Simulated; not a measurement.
The Bader charge of Ca in a series of structures.

Cell A: Ca(TiS2)4 (P-3m1), 13 atoms in the cell; this is a structure built by hand that this text hasn't matched to a measured one; metallic (partly filled levels) with PBE; spin state with PBE: run without spin, k-point mesh 6×6×6 on the run's own vectors.
```
CELL_PARAMETERS angstrom
      0.00000     0.00000     6.95471
      6.84999     0.00000     0.00000
     -3.42500     5.93227     0.00000
ATOMIC_POSITIONS crystal
  Ti 0.00000 0.00000 0.00000
  S  0.20946 0.16712 0.33425
  S  0.79760 0.33333 0.66667
  Ti 0.00000 0.00000 0.50000
  S  0.20946 0.16712 0.83288
  S  0.79054 0.33425 0.16712
  Ti 0.00000 0.50000 0.50000
  S  0.20946 0.66575 0.83288
  S  0.79054 0.83288 0.16712
  Ti 0.00000 0.50000 0.00000
  S  0.20240 0.66667 0.33333
  S  0.79054 0.83288 0.66575
  Ca 0.50000 0.00000 0.00000
```

Cell B: CaTiS2 (P-3m1), 4 atoms in the cell; this is a structure built by hand that this text hasn't matched to a measured one; metallic (partly filled levels) with PBE; spin state with PBE: run without spin, k-point mesh 12×12×6 on the run's own vectors.
```
CELL_PARAMETERS angstrom
      3.64734     0.00000     0.00000
     -1.82367     3.15869     0.00000
      0.00000     0.00000     6.54778
ATOMIC_POSITIONS crystal
  Ti 0.00000 0.00000 0.00000
  S  0.33333 0.66667 0.21996
  S  0.66667 0.33333 0.78004
  Ca 0.00000 0.00000 0.50000
```

Plane-wave PAW calculations with the program, its default PAW set, cutoff 420 eV, 500 eV for r2SCAN. The structures are at rest with PBE; other levels are single points on them. Neutral cells; Fermi-Dirac smearing of at most 0.05 eV in the solids, energies taken to zero width. The lattices are those relaxed with PBE, so at other levels the solids can be strained, which adds to the spread. No structure search was made; lower ones may exist. A dispersion term ran beside these levels; it doesn't touch the electrons. Electrons of density maxima off the nuclei are shared among the atoms. Mean over the atoms, with the range where they differ; positive means electrons lost.

Problem. Give the Bader charge of Ca (e) at the level r2SCAN, cell by cell.

Solution. 
```
system  r2SCAN
------  ------
A         1.56
B         1.40
```

With r2SCAN the value of A exceeds that of B by 0.16 e.

Problem. Does the picture change with the functional?

Solution. 
| system | PBE |
|---|---|
| A | 1.51 |
| B | 1.34 |

With PBE the value of A exceeds that of B by 0.17 e.
